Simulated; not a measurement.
**V2O5 under a change: pressure 1.5 GPa**

The parent structure is V2O5 (space group Pmmn, No. 59; a = 3.537 Å, b = 11.515 Å, c = 4.365 Å; layered, stacked along c, the Cartesian z axis).

Now apply this change: cell and atoms relaxed at a pressure of 1.5 GPa.

Method: PBEsol, PAW, 420 eV (no spin-orbit coupling). Settings: 8×3×6 k-points, 0.05 eV Fermi–Dirac smearing.

The volume per atom shrinks by 0.56 Å³, from 12.70 Å³ to 12.14 Å³ and the density goes up by 0.157 g/cm³, from 3.40 g/cm³ to 3.55 g/cm³. The shortest interatomic distance increases by 0.44 pm to 158.3 pm and the enthalpy H = E + PV relative to the base's energy comes out as +0.12 eV/atom. The band gap drops by 0.21 eV (1.82 eV → 1.61 eV) (an upper bound: an edge found on the path is not a true extremum; the changed cell).

Load acts through the strain it causes; cell and atoms are relaxed under it. Stability against distortions was not tested. Seeded moments were not kept for the base. All final runs are without spin polarisation. No dispersion term is included in the PBEsol runs.
